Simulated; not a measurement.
Base system: BN in the h-BN type structure (space group P6_3/mmc, No. 194; a = 2.5005 Å, c = 6.4117 Å).

It is then changed as follows: full substitution B → Cr; the structure is relaxed again.

Levels (PAW): PBEsol-D3(BJ) (420 eV, no spin-orbit coupling); r2SCAN (500 eV, no spin-orbit coupling).

The geometry is relaxed with PBEsol-D3(BJ).

| Property | Result |
|---|---|
| PBEsol-D3(BJ) largest site moment | 1.2 μB |
| PBEsol-D3(BJ) magnetic state | ferromagnetic |

Q: Predict the largest site moment and magnetic state from r2SCAN.

A: The largest site moment rises by 1.0 μB, from 1.15 μB to 2.14 μB; the magnetic state stays ferromagnetic.

Both levels started from parallel Cr moments, so the ferromagnetic order is the one that was set; lower states were not searched for. Higher levels are single points at the geometry relaxed with the first level. The CrN cell keeps the symmetry of h-BN and is hypothetical (real CrN has the rock-salt structure); its stability was not tested.
